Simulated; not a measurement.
**The (111)B surface of zinc-blende ZnS, S-terminated, 2x2 with 2 OH on 4 top atoms (bottom of the slab: 2 H on 4 bottom sites)**

All values below come from PBE (plane waves to 420 eV, PAW).

Set-up: 38 atoms, 14.1 Å thick at the start with caps and adatoms; mesh 3x3x1; 0.025 eV smearing; dipole correction on; 8 atoms held, the rest relaxed; no symmetry held; no spin, no spin-orbit, no U. It is one candidate, not shown to be the stable structure of the face.

```json
{
 "gap_of_the_slab_on_its_k_mesh": "2.07 eV",
 "highest_filled_level_below_the_top_vacuum_level": "5.65 eV",
 "energy_released_by_relaxation": "2.18 eV",
 "cost": "roughly 30 core-minutes"
}
```
